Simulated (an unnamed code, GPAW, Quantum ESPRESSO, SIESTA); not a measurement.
**BaSn3Pd (I4mm, 5 atoms in the cell) computed with different codes at matched settings**

Self-consistent single point.

```yaml
crystal:
  lattice:
    - [-2.46837, 2.46837, 5.63511]
    - [2.46837, -2.46837, 5.63511]
    - [2.46837, 2.46837, -5.63511]
  atoms:
    - { symbol: Ba, position: [0.99999, 0.99999, 0.00000] }
    - { symbol: Sn, position: [0.24954, 0.74954, 0.50000] }
    - { symbol: Sn, position: [0.74954, 0.24954, 0.50000] }
    - { symbol: Sn, position: [0.41256, 0.41256, 0.00000] }
    - { symbol: Pd, position: [0.65038, 0.65038, 0.00000] }
```

Shared settings, as the unnamed code writes them: kpoints.mp_grid.grid = 4 4 4; scf.occupations.method = fermi_dirac; scf.occupations.width = 0.05 eV. Potentials and cutoffs stand in the table.

```tsv
code	model	pressure (GPa)	largest force (eV/Å)	cutoff
GPAW	LDA (Perdew-Wang 92), GPAW PAW datasets LDA (gpaw-data 1.0.1)	-4.41	0.124	600 eV
unnamed code	LDA (PW92), PAW files made with PBE	-4.44	0.111	420 eV
SIESTA	LDA PW92, numerical atomic orbitals DZP, PseudoDojo LDA standard norm-conserving potentials (rewritten from UPF to PSML)	-0.98	0.164	grid 350 Ry
Quantum ESPRESSO	LDA (PW92), PseudoDojo standard norm-conserving (LDA) pseudopotentials	-4.38	0.103	85 Ry
```

Size of the force on each atom (eV/Å): Sizes of forces hide their directions.

| code | Ba1 | Sn2 | Sn3 | Sn4 | Pd5 |
|---|---|---|---|---|---|
| GPAW | 0.058 | 0.078 | 0.078 | 0.090 | 0.124 |
| unnamed code | 0.061 | 0.076 | 0.076 | 0.103 | 0.111 |
| SIESTA | 0.164 | 0.101 | 0.101 | 0.067 | 0.029 |
| Quantum ESPRESSO | 0.062 | 0.070 | 0.070 | 0.098 | 0.103 |

On the unnamed code's run: spin polarisation is off.

The spread over the programs that give each value: pressure within 3.46 GPa; largest force within 0.061 eV/Å.

SIESTA uses small atom-centred bases, whose incompleteness enters pressures, forces and empty levels differently from a plane-wave cutoff. The unnamed code's pressure is given at a fixed set of plane waves, as the other plane-wave codes print theirs. In the pressure, SIESTA (by 3.43) lies more than 1 GPa from the median of the plane-wave programs. In the force vectors, SIESTA (by 0.225) lies more than 0.08 eV/Å from the median of the plane-wave programs.

On the base mesh (5 5 5) the same programs gave: the unnamed code pressure -3.97 GPa; Quantum ESPRESSO pressure -3.91 GPa; GPAW pressure -3.93 GPa; SIESTA pressure -0.45 GPa.

The values differ from the base mesh's, so the mesh still matters here: the table compares the programs at equal settings.

The starting cell comes from a database of computed structures (which also holds hypothetical and non-ambient phases and stackings), without a prior relaxation at this level.

Left out of this page: ABINIT (with a known weakness of the program); CP2K (on another mesh).

Keys are those of the unnamed code.
